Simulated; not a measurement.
**CsH: element substitutions**

Take CsH in the CsCl type structure (space group Pm-3m, No. 221; a model cell, its experimental status unchecked) as the base.

```xyz
2
Lattice="3.8547 0.0000 0.0000 0.0000 3.8547 0.0000 0.0000 0.0000 3.8547" Properties=species:S:1:pos:R:3 pbc="T T T"
Cs     0.0000     0.0000     0.0000
H      1.9274     1.9274     1.9274
```

Each row replaces one element on all its sites; cell and atoms are relaxed.

Method: PBE, without spin-orbit coupling.

| case | band gap | lattice parameter a |
|---|---|---|
| base | 2.61 eV | 3.855 Å |
| H → K | zero | 5.723 Å |
| Cs → Li | 0.71 eV | 2.507 Å |
| H → Rb | zero | 5.904 Å |
| Cs → La | zero | ___ |

Q: What belongs in the blanks?

A: 
- Cs → La, lattice parameter a: 3.263 Å

No phonon test of stability was made. As relaxed here, CsK, LiH, CsRb and LaH are hypothetical phases, not in the database extracts checked. The final runs are not spin-polarised.
